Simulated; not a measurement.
## A computed series for La2PI2: thickness series

The parent structure is La2PI2 (space group P-3m1, No. 164; a = 4.322 Å, c = 10.912 Å; a cell from a computed database, its experimental status unchecked; layered, stacked along the Cartesian z axis).

Free-standing slabs (5 atom(s) a layer) normal to the stacking axis with 15 Å of vacuum; in-plane cell relaxed.

Method: r2SCAN+rVV10, PAW, 500 eV (without spin-orbit coupling).

Notes on the quantities. excess energy per area of both faces: slab less bulk energy over the cell's area: twice a surface energy; uncertain by up to 0.1 J/m².

| case | excess energy per area of both faces | thickness between the outermost nuclei |
|---|---|---|
| 1 layer | 0.2 J/m² | 7.49 Å |
| 2 layers | 0.2 J/m² | 18.42 Å |
| 3 layers | 0.2 J/m² | 29.33 Å |

The excess energy carries the mismatch between the slab's and the bulk's meshes. Stability against distortions was not tested. All final runs are without spin polarisation. An odd electron count without spin: La2PI2.
